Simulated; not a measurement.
Take NiTe$_{2}$ in the CdI2 type structure (space group P-3m1, No. 164; a = 3.8491 Å, c = 5.2821 Å; non-magnetic; layered, stacked along the Cartesian z axis) as the base.

All numbers come from r2SCAN+rVV10/PAW, no SOC.

For the base:

- In-plane lattice parameter a: 3.849 Å

The change: a free-standing slab of 1 layer (3 atoms, 3 a layer) is cut normal to the stacking axis, with 15 Å of vacuum and the in-plane cell relaxed.

**Question.** Predict the new in-plane lattice parameter a and excess energy per area of both faces.

**Answer.** The in-plane lattice parameter a decreases by 0.122 Å, from 3.849 Å to 3.727 Å; the excess energy per area of both faces (slab less bulk energy over the cell's area: twice a surface energy) amounts to 0.61 J/m² (uncertain by up to 0.04 J/m²).

The excess energy carries the mismatch between the slab's and the bulk's meshes. No phonon test of stability was made. Starting moments died away, wholly or in part, for the base; another magnetic solution may exist. All final runs are without spin polarisation.
